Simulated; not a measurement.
Gap of an H-capped GaAs nanowire along [111], 14 atoms a period besides the caps at several levels, all on one geometry.

Levels: PBE (plane waves to 420 eV, PAW); PBE with spin-orbit coupling; r2SCAN (plane waves to 500 eV, PAW). Unmarked values and the geometry are of the first. Mesh 1×1×4. No spin polarisation. One-dimensional cell, images about 11 Å apart. An idealised model, cut from the bulk lattice. Only distortions within the start's symmetry and period were free. Values not marked SOC lack spin–orbit coupling.

```
level    gap (eV)
-------  --------
PBE          3.27
PBE+SOC       ___
r2SCAN       3.65
```

Q: Fill in the missing entries.

A: 
- PBE+SOC, gap (eV): 3.25
